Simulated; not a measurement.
## (Si,Sn): Sn2Si

A 54-atom cell of (Si,Sn) started in the diamond structure, site fractions Si 0.333, Sn 0.667, short-range order 0.00 among the nearest mixed sites of the first mixed sublattice (0 is random, a negative value favours unlike neighbours), space group P1 at the end.

The mixing enthalpy is taken against the end members in the diamond type, relaxed in the same cell and mesh.

Computed with PBE (plane waves to 420 eV, PAW). Scalar-relativistic, without spin–orbit coupling. Its k-point mesh 2×2×2 shifted by 0.5, 0.5, 0.5, Fermi–Dirac width 0.01 eV.

| Quantity | Value |
|---|---|
| volume per atom | 30.63 Å³ |
| Sn–Sn bonds (within 1.22 times the sum of covalent radii) | 2.825 Å on average, from 2.774 to 2.915 (48) |
| Si–Sn bonds (within 1.22 times the sum of covalent radii) | 2.670 Å on average, from 2.567 to 2.797 (48) |
| Si–Si bonds (within 1.22 times the sum of covalent radii) | 2.463 Å on average, from 2.414 to 2.545 (12) |
| mixing enthalpy per site of the mixed sublattice | 134 meV |
| departure of the mean lattice parameter from Vegard's line | under 0.15 %, inside the noise of the relaxations |
| PBE gap over the mesh and listed points off it | closed or nearly so |

```xyz
54
Lattice="-0.0578 9.3388 9.3849 9.3468 -0.0300 9.3625 9.3824 9.3489 -0.0665" Properties=species:S:1:pos:R:3 pbc="T T T"
Sn    -0.0063    -0.0858    -0.1774
Sn     3.3620     3.1461     0.0442
Si     6.1771     6.0780     0.1200
Sn     3.1212    -0.0049     3.1529
Si     6.3003     3.3341     3.0162
Si     9.3357     5.9582     2.9630
Sn     6.3187     0.0409     6.3106
Sn     9.2585     3.0072     6.0339
Sn    12.5330     6.1254     6.1468
Sn    -0.0121     3.1737     3.1334
Si     3.2631     6.1247     2.9334
Sn     6.2621     9.2663     3.0545
Sn     3.0012     3.0533     6.3664
Sn     6.3490     6.1039     6.0852
Sn     9.4305     9.4139     6.3796
Sn     6.3220     3.0380     9.2206
Si     9.3487     6.2706     9.3977
Sn    12.3375     9.3997     9.2748
Sn     0.0729     6.2927     6.3565
Sn     2.9981     9.3376     6.3436
Sn     6.0299    12.4374     6.2845
Si     2.8304     6.2154     9.4223
Si     6.1236     9.4126     9.3055
Si     9.4608    12.4883     9.4032
Sn     6.0732     6.1435    12.5399
Si     9.4111     9.3989    12.5143
Sn    12.2843    12.5123    12.4802
Sn     1.5487     1.5680     1.4890
Si     4.8343     4.7494     1.6237
Sn     7.8408     7.5609     1.4771
Sn     4.8119     1.7455     4.6217
Si     7.8476     4.6111     4.3941
Sn    10.7849     7.6348     4.5396
Si     7.8597     1.5371     7.7172
Sn    10.8300     4.6683     7.8415
Sn    14.1266     7.6771     7.8812
Sn     1.7117     4.7889     4.5873
Sn     4.5593     7.6933     4.5923
Sn     7.7718    10.9301     4.7035
Sn     4.5378     4.7963     7.9016
Sn     7.7507     7.7999     7.9426
Si    10.8072    11.0632     7.9172
Sn     7.8125     4.7515    10.8220
Sn    10.8748     7.7122    11.0010
Sn    14.0269    10.9512    10.8753
Si     1.6114     7.6983     7.9308
Si     4.6933    10.8103     7.8836
Sn     7.7673    13.9887     7.9673
Sn     4.5390     7.7816    10.7480
Sn     7.8021    10.9632    10.9189
Si    10.7791    14.0599    10.8248
Sn     7.8607     7.8686    13.9848
Si    10.7947    10.7941    13.9760
Si    13.9243    13.9344    14.0218
```
